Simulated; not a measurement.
Consider the following.

End structure of Ta on a Pd site (middle of the slab) in a 3x3 cell of the 1x1 (111) surface of fcc Pd:

```xyz
36
Lattice="8.3658 0.0000 0.0000 -4.1829 7.2450 0.0000 0.0000 0.0000 26.0000" Properties=species:S:1:pos:R:3 pbc="T T T"
Pd     0.0000     1.6100     9.5922
Pd    -1.3943     4.0250     9.5922
Pd    -2.7886     6.4400     9.5922
Pd     2.7886     1.6100     9.5922
Pd     1.3943     4.0250     9.5922
Pd     0.0000     6.4400     9.5922
Pd     5.5772     1.6100     9.5922
Pd     4.1829     4.0250     9.5922
Pd     2.7886     6.4400     9.5922
Ta     1.3943     0.8050    11.8037
Pd     0.0170     3.1863    11.8610
Pd    -1.4149     5.6666    11.8610
Pd     4.1452     0.8071    11.8610
Pd     2.7716     3.1863    11.8610
Pd     1.3943     5.6350    11.8720
Pd     7.0092     0.8071    11.8610
Pd     5.5772     3.2200    11.8697
Pd     4.2036     5.6666    11.8610
Pd     0.0162     0.0093    14.0876
Pd    -1.3981     2.4172    14.1293
Pd    -2.7886     4.8256    14.1293
Pd     2.7724     0.0093    14.0876
Pd     1.3943     2.3963    14.0876
Pd     0.0006     4.8304    14.1287
Pd     5.5772    -0.0007    14.1287
Pd     4.1867     2.4172    14.1293
Pd     2.7880     4.8304    14.1287
Pd     0.0024     1.6086    16.3862
Pd    -1.3907     4.0271    16.4070
Pd    -2.7886     6.4428    16.3862
Pd     2.7862     1.6086    16.3862
Pd     1.3943     4.0282    16.4125
Pd     0.0028     6.4384    16.4125
Pd     5.5772     1.6058    16.4070
Pd     4.1793     4.0271    16.4070
Pd     2.7858     6.4384    16.4125
```

Model: 36-atom slab, 6.8 Å thick at the start (thin: gaps and levels are the slab's own), 4x4x1 mesh, Fermi-Dirac 0.1 eV, dipole correction, 9 atoms held, the rest relaxed; held to the start's symmetry, so lower structures may exist; no spin, no spin-orbit, no U.

Task: What is the computed formation energy against fcc Pd, bcc Ta (unnamed code with PBE)?

Result: -3.52 eV

Task: Estimate the work function of the top face that PBE returns for this input.

Result: 5.25 eV

Task: Estimate the change of the step from the bottom to the top vacuum level, against the clean slab that PBE returns for this input.

Result: 0.093 eV

Task: Give the change of the work function at the level PBE.

Result: 0.009 eV
